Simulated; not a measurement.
## (Ga,In)(As,P): Ga₉In₇As₉P₇

A 32-atom cell of (Ga,In)(As,P) started in the zinc blende structure, site fractions Ga 0.562, In 0.438, As 0.562, P 0.438, short-range order -0.06 among the nearest mixed sites of the first mixed sublattice (0 is random, a negative value favours unlike neighbours), space group P1 at the end.

The mixing enthalpy is taken against the end members in the zinc blende type, relaxed in the same cell and mesh, weighted by the products of the site fractions.

Level of theory: PBE (plane waves to 420 eV, PAW). No spin–orbit coupling; PBE gaps are too small against experiment. Its k-point mesh 3×3×3, Fermi–Dirac width 0.01 eV.

* **volume per atom**: 24.80 Å³
* **As–Ga bonds (within 1.22 times the sum of covalent radii)**: 2.493 Å on average, from 2.467 to 2.537 (21)
* **As–In bonds (within 1.22 times the sum of covalent radii)**: 2.646 Å on average, from 2.624 to 2.683 (15)
* **Ga–P bonds (within 1.22 times the sum of covalent radii)**: 2.426 Å on average, from 2.394 to 2.477 (15)
* **In–P bonds (within 1.22 times the sum of covalent radii)**: 2.568 Å on average, from 2.555 to 2.593 (13)
* **mixing enthalpy per site of the first mixed sublattice**: 45 meV
* **departure of the mean lattice parameter from Vegard's line**: under 0.15 %, inside the noise of the relaxations
* **PBE gap over the mesh and listed points off it**: 0.21 eV

```
CELL_PARAMETERS angstrom
     -5.83238     5.83657     5.83046
      5.83348    -5.83501     5.82999
      5.83050     5.83313    -5.82889
ATOMIC_POSITIONS crystal
  In 0.00754 0.25508 0.75134
  In 0.99650 0.49578 0.49153
  Ga 0.98960 0.74030 0.24336
  In 0.26042 0.00940 0.75731
  Ga 0.00264 0.00385 0.00893
  Ga 0.25366 0.25530 0.49655
  In 0.24524 0.48857 0.24312
  Ga 0.50993 0.74232 0.75317
  In 0.25439 0.75139 0.00536
  In 0.50039 0.00556 0.49930
  Ga 0.49230 0.24902 0.24553
  Ga 0.73629 0.50312 0.75177
  Ga 0.50087 0.49379 0.99577
  Ga 0.74720 0.74178 0.50046
  In 0.75359 0.00295 0.25097
  Ga 0.74683 0.26027 0.00617
  P  0.26855 0.50078 0.00235
  As 0.26679 0.74921 0.74874
  As 0.23345 0.99858 0.48476
  P  0.51107 0.26427 0.01480
  P  0.24853 0.23685 0.24783
  P  0.49536 0.49507 0.74979
  As 0.50714 0.74697 0.50769
  As 0.75174 0.00627 0.99098
  P  0.50419 0.01688 0.25077
  As 0.75261 0.26901 0.76487
  As 0.73493 0.49318 0.50061
  As 0.98554 0.74829 0.99841
  As 0.74513 0.73688 0.24974
  As 0.99160 0.98820 0.75352
  P  0.01578 0.25199 0.49831
  P  0.99020 0.49907 0.23616
```
